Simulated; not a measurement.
## (Zr,Nb)C: NbZrC₂

A 16-atom cell of (Zr,Nb)C started in the rock salt structure, site fractions Zr 0.500, Nb 0.500, short-range order -0.33 in the first shell of the mixed sites (0 is random, a negative value favours unlike neighbours), space group P4/mmm at the end, an ordered arrangement that its symmetry holds.

The mixing enthalpy is taken against the end members in the rock salt type (the usual form of both ZrC and NbC), relaxed in the same cell and mesh.

Method: PBE (plane waves to 420 eV, PAW). No spin–orbit coupling; the runs are not spin-polarised. Its k-point mesh 5×5×5, Fermi–Dirac width 0.05 eV.

volume per atom: 12.09 Å³
C–Zr bonds: 2.295 Å on average, from 2.291 to 2.297 (24)
C–Nb bonds: 2.295 Å on average, from 2.291 to 2.297 (24)
mixing enthalpy per site of the mixed sublattice: 20 meV
departure of the mean lattice parameter from Vegard's line: under 0.15 %

```
CELL_PARAMETERS angstrom
      0.00000     4.58265     4.59436
      4.59436     0.00000     4.59436
      4.59436     4.58265     0.00000
ATOMIC_POSITIONS crystal
  Zr 0.00000 0.00000 0.00000
  Nb 0.00000 0.00000 0.50000
  Zr 0.00000 0.50000 0.00000
  Nb 0.00000 0.50000 0.50000
  Nb 0.50000 0.00000 0.00000
  Zr 0.50000 0.00000 0.50000
  Nb 0.50000 0.50000 0.00000
  Zr 0.50000 0.50000 0.50000
  C  0.25000 0.25000 0.25000
  C  0.25000 0.25000 0.75000
  C  0.25000 0.75000 0.25000
  C  0.25000 0.75000 0.75000
  C  0.75000 0.25000 0.25000
  C  0.75000 0.25000 0.75000
  C  0.75000 0.75000 0.25000
  C  0.75000 0.75000 0.75000
```
